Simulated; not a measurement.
Take AlAs in the zinc blende structure (space group F-43m, No. 216; a = 5.728 Å) as the base. Axes: x, y, z lie along the cube axes.

(Cell as relaxed with PBE.)

Levels (PAW, earlier PAW set): PBE (420 eV, no spin-orbit coupling); r2SCAN (500 eV, no SOC).

Each level relaxes its own structure.

| base | PBE | r2SCAN |
|---|---|---|
| volume per atom | 23.49 Å³ | 22.86 Å³ |
| lattice parameter a | 5.728 Å | 5.677 Å |
| band gap | 1.50 eV | 1.81 eV |

One thing is altered: the cell is compressed by 1.28 % along x with no lateral relaxation; the atoms relax in the strained cell.

```json
[
 {"quantity": "stress (xx, yy, zz, yz, xz, xy; compression positive)", "PBE": "(1.34, 0.66, 0.66, 0.00, 0.00, 0.00) GPa", "r2SCAN": "…"},
 {"quantity": "electron mass", "PBE": "0.94 mₑ along k, 0.25 mₑ across (at X)", "r2SCAN": "…"},
 {"quantity": "smallest direct gap", "PBE": "1.84 eV", "r2SCAN": "…"},
 {"quantity": "band gap", "PBE": "1.40 eV", "r2SCAN": "…"},
 {"quantity": "shift of the gap caused by the change", "PBE": "-0.10 eV", "r2SCAN": "…"}
]
```

### Question
Given the PBE results, estimate those of r2SCAN.

### Answer

- stress (xx, yy, zz, yz, xz, xy; compression positive), r2SCAN: (1.51, 0.74, 0.74, 0.00, 0.00, 0.00) GPa
- electron mass, r2SCAN: 0.81 mₑ along k, 0.24 mₑ across (at X)
- smallest direct gap, r2SCAN: 2.70 eV
- band gap, r2SCAN: 1.71 eV
- shift of the gap caused by the change, r2SCAN: -0.11 eV

PBE's smallest direct gap lies 0.86 eV below r2SCAN's; PBE's band gap lies 0.304 eV below r2SCAN's. Neither level is exact; r2SCAN is the comparison here, not a measurement.

Effective masses come from finite differences of ±0.01 Å⁻¹. Along k means along the line from Γ to the band edge. Stability against distortions was not tested.
